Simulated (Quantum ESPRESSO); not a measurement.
Output of a Quantum ESPRESSO run (abridged):

```
     G-vector sticks info
     --------------------
     sticks:   dense  smooth     PW     G-vecs:    dense   smooth      PW
     Sum        3927    1963    575               147655    52221    8403

     bravais-lattice index     =            9
     lattice parameter (alat)  =      27.5807  a.u.
     unit-cell volume          =    1092.7348 (a.u.)^3
     number of atoms/cell      =           10
     number of atomic types    =            2
     number of electrons       =       144.00
     number of Kohn-Sham states=           86
     kinetic-energy cutoff     =      50.0000  Ry
     charge density cutoff     =     400.0000  Ry
     scf convergence threshold =      1.0E-10
     mixing beta               =       0.7000
     number of iterations used =            8  plain     mixing
     Exchange-correlation=  SLA  PZ   NOGX NOGC
                           (   1   1   0   0   0   0   0)

     crystal axes: (cart. coord. in units of alat)
               a(1) = (   0.500000   0.161898   0.000000 )
               a(2) = (  -0.500000   0.161898   0.000000 )
               a(3) = (   0.000000   0.000000   0.321703 )

     reciprocal axes: (cart. coord. in units 2 pi/alat)
               b(1) = (  1.000000  3.088362 -0.000000 )
               b(2) = ( -1.000000  3.088362  0.000000 )
               b(3) = (  0.000000 -0.000000  3.108460 )

     ./ti_lda_v1.4.uspp.F.UPF
     Pseudo is Ultrasoft + core correction, Zval = 12.0
     Using radial grid of  851 points,  6 beta functions with:
     Q(r) pseudized with  6 coefficients,  rinner =    1.000   1.000   1.000
                                                       1.000   1.000

     ./pd_lda_v1.4.uspp.F.UPF
     Pseudo is Ultrasoft + core correction, Zval = 16.0
     Using radial grid of  887 points,  6 beta functions with:
     Q(r) pseudized with  8 coefficients,  rinner =    1.130   1.130   1.130
   [... lines left out ...]
         4        Ti     tau(   4) = ( -0.7000000  0.1000000 -0.2500000  )
         5        Pd     tau(   5) = ( -0.2800000  0.7200000 -0.2500000  )
         6        Pd     tau(   6) = ( -0.7200000  0.2800000 -0.7500000  )
         7        Pd     tau(   7) = ( -0.4800000  0.9200000 -0.2500000  )
         8        Pd     tau(   8) = ( -0.5200000  0.0800000 -0.7500000  )
         9        Pd     tau(   9) = ( -0.9200000  0.4800000 -0.7500000  )
        10        Pd     tau(  10) = ( -0.0800000  0.5200000 -0.2500000  )

     number of k points=    27  Fermi-Dirac smearing, width (Ry)=  0.0073
                       cart. coord. in units 2pi/alat
        k(    1) = (   0.0000000   0.0000000   0.0000000), wk =   0.0160000
        k(    2) = (   0.0000000   0.0000000   0.6216919), wk =   0.0320000
        k(    3) = (   0.0000000   0.0000000   1.2433839), wk =   0.0320000
   [... 24 lines left out ...]

     Dense  grid:   147655 G-vectors     FFT dimensions: (  96,  96,  60)

     Smooth grid:    52221 G-vectors     FFT dimensions: (  72,  72,  40)

     Initial potential from superposition of free atoms

     starting charge     136.9998, renormalised to     144.0000

     negative rho (up, down):  4.542E-01 0.000E+00
     Self-consistent Calculation

     iteration #  1     ecut=    50.00 Ry     beta= 0.70
     Davidson diagonalization with overlap

---- Real-time Memory Report at c_bands before calling an iterative solver
           538 MiB given to the printing process from OS
           355 MiB allocation reported by mallinfo(arena+hblkhd)
------------------
     ethr =  1.00E-02,  avg # of iterations =  2.0

     negative rho (up, down):  4.163E-01 0.000E+00

     total energy              =   -1514.97705516 Ry
     estimated scf accuracy    <     196.25329003 Ry

     iteration #  2     ecut=    50.00 Ry     beta= 0.70
     Davidson diagonalization with overlap

---- Real-time Memory Report at c_bands before calling an iterative solver
           803 MiB given to the printing process from OS
           402 MiB allocation reported by mallinfo(arena+hblkhd)
------------------
     ethr =  1.00E-02,  avg # of iterations = 12.0

     negative rho (up, down):  2.999E-01 0.000E+00

     total energy              =   -1487.74661040 Ry
   [... lines left out ...]
     estimated scf accuracy    <     108.14307518 Ry

   [... 17 blocks of this kind left out ...]

     iteration # 21     ecut=    50.00 Ry     beta= 0.70
     Davidson diagonalization with overlap

---- Real-time Memory Report at c_bands before calling an iterative solver
           827 MiB given to the printing process from OS
           425 MiB allocation reported by mallinfo(arena+hblkhd)
------------------
     ethr =  5.96E-12,  avg # of iterations =  4.0

     negative rho (up, down):  4.521E-01 0.000E+00

     total energy              =   -1670.11668285 Ry
     estimated scf accuracy    <          7.8E-10 Ry

     iteration # 22     ecut=    50.00 Ry     beta= 0.70
     Davidson diagonalization with overlap

---- Real-time Memory Report at c_bands before calling an iterative solver
           827 MiB given to the printing process from OS
           425 MiB allocation reported by mallinfo(arena+hblkhd)
------------------
     ethr =  5.44E-13,  avg # of iterations =  5.3

     negative rho (up, down):  4.521E-01 0.000E+00
     End of self-consistent calculation

          k = 0.0000 0.0000 0.0000 (  6495 PWs)   bands (ev):

   -40.9333 -40.9141 -40.9033 -40.8834 -34.7552 -34.7383 -34.7297 -34.7285
   -34.7252 -34.7075 -34.2823 -34.2568 -34.2449 -34.2425 -34.2088 -34.2079
   -34.1661 -34.1345 -34.1055 -34.1051 -34.0926 -34.0850 -17.5509 -17.5349
   -17.5241 -17.5179 -17.5081 -17.4841 -17.4224 -17.4074 -17.3956 -17.3805
   -17.3379 -17.3132   8.8647  10.9670  11.1463  11.3083  11.3741  11.4889
    11.5613  11.5685  11.7139  11.7268  11.9445  12.1465  12.1957  12.2269
    12.3666  12.5777  12.5795  12.6196  12.8040  13.1633  13.2324  13.2417
    13.2652  13.3199  13.5883  13.5990  13.6757  13.7611  14.2656  14.2716
    14.3583  14.5997  14.6457  14.7493  14.9290  15.0220  15.0318  15.5328
    15.8246  16.1752  16.3579  16.4661  16.6520  16.7378  16.7873  17.3239
    17.3992  17.6553  17.7076  17.7991  17.9396  17.9518

     occupation numbers
     1.0000   1.0000   1.0000   1.0000   1.0000   1.0000   1.0000   1.0000
     1.0000   1.0000   1.0000   1.0000   1.0000   1.0000   1.0000   1.0000
     1.0000   1.0000   1.0000   1.0000   1.0000   1.0000   1.0000   1.0000
     1.0000   1.0000   1.0000   1.0000   1.0000   1.0000   1.0000   1.0000
     1.0000   1.0000   1.0000   1.0000   1.0000   1.0000   1.0000   1.0000
     1.0000   1.0000   1.0000   1.0000   1.0000   1.0000   1.0000   1.0000
     1.0000   1.0000   1.0000   1.0000   1.0000   1.0000   1.0000   1.0000
     1.0000   1.0000   1.0000   1.0000   1.0000   1.0000   1.0000   1.0000
     1.0000   1.0000   1.0000   1.0000   1.0000   0.9999   0.9999   0.9826
     0.7528   0.0838   0.0145   0.0050   0.0008   0.0003   0.0002   0.0000
     0.0000   0.0000   0.0000   0.0000   0.0000   0.0000

          k = 0.0000 0.0000 0.6217 (  6506 PWs)   bands (ev):

   -40.9306 -40.9112 -40.9064 -40.8863 -34.7537 -34.7398 -34.7284 -34.7273
   -34.7257 -34.7092 -34.2785 -34.2565 -34.2482 -34.2446 -34.2102 -34.1971
   -34.1778 -34.1255 -34.1099 -34.1003 -34.0967 -34.0866 -17.5492 -17.5306
   -17.5252 -17.5139 -17.5093 -17.4863 -17.4209 -17.4062 -17.4013 -17.3841
   [... lines left out ...]
     the Fermi energy is    15.9360 ev
!    total energy              =   -1670.11668285 Ry
   [... lines left out ...]
     ewald contribution        =   -1262.69491967 Ry

     convergence has been achieved in  22 iterations

     negative rho (up, down):  4.521E-01 0.000E+00

     Forces acting on atoms (cartesian axes, Ry/au):

     atom    1 type  1   force =    -0.04502329    0.03172760    0.00000000
     atom    2 type  1   force =     0.04502329   -0.03172760    0.00000000
     atom    3 type  1   force =    -0.04502329   -0.03172760    0.00000000
     atom    4 type  1   force =     0.04502329    0.03172760   -0.00000000
     atom    5 type  2   force =     0.00000000   -0.02691738    0.00000000
     atom    6 type  2   force =     0.00000000    0.02691738    0.00000000
     atom    7 type  2   force =     0.02924738   -0.01194388    0.00000000
     atom    8 type  2   force =    -0.02924738    0.01194388   -0.00000000
     atom    9 type  2   force =     0.02924738    0.01194388    0.00000000
     atom   10 type  2   force =    -0.02924738   -0.01194388    0.00000000

     Total force =     0.132576     Total SCF correction =     0.000005

     negative rho (up, down):  4.521E-01 0.000E+00
          total   stress  (Ry/bohr**3)                   (kbar)     P=     -155.40
  -0.00121359   0.00000000   0.00000000         -178.53        0.00        0.00
  -0.00000000  -0.00092060   0.00000000           -0.00     -135.43        0.00
   0.00000000   0.00000000  -0.00103503            0.00        0.00     -152.26

   JOB DONE.
```

Q: Reconstruct the input of this run.

A: Other spellings and defaults could give the same log, and not every line can be read from it. The input that was run (DFT, LDA (PZ), plane waves, GBRV 1.5 ultrasoft (LDA) pseudopotentials):

```fortran
&control
  calculation = 'scf'
  prefix = 'ti2pd3'
  outdir = './out'
  pseudo_dir = './'
  verbosity = 'high'
  tprnfor = .true.
  tstress = .true.
/
&system
  ibrav = 9
  celldm(1) = 27.58074932
  celldm(2) = 0.3237962539
  celldm(3) = 0.3217027436
  nat = 10
  ntyp = 2
  ecutwfc = 50
  ecutrho = 400
  occupations = 'smearing'
  smearing = 'fd'
  degauss = 0.0073499
/
&electrons
  conv_thr = 1.0d-10
/
ATOMIC_SPECIES
Ti    47.8670  ti_lda_v1.4.uspp.F.UPF
Pd   106.4200  pd_lda_v1.4.uspp.F.UPF
ATOMIC_POSITIONS crystal
Ti   -0.90000000    0.30000000   -0.25000000
Ti   -0.10000000    0.70000000   -0.75000000
Ti   -0.30000000    0.90000000   -0.75000000
Ti   -0.70000000    0.10000000   -0.25000000
Pd   -0.28000000    0.72000000   -0.25000000
Pd   -0.72000000    0.28000000   -0.75000000
Pd   -0.48000000    0.92000000   -0.25000000
Pd   -0.52000000    0.08000000   -0.75000000
Pd   -0.92000000    0.48000000   -0.75000000
Pd   -0.08000000    0.52000000   -0.25000000
K_POINTS automatic
5 5 5  0 0 0
```

The starting cell comes from a database of published, mostly measured structures (it also holds non-ambient and calculated ones), without a prior relaxation at this level. Its lattice was rescaled by a random factor within 2.5 % of one. Spin polarisation is off. With a pressure of about -16 GPa the cell is away from its equilibrium volume at this level. Forces in this geometry exceed 1 eV/Å.
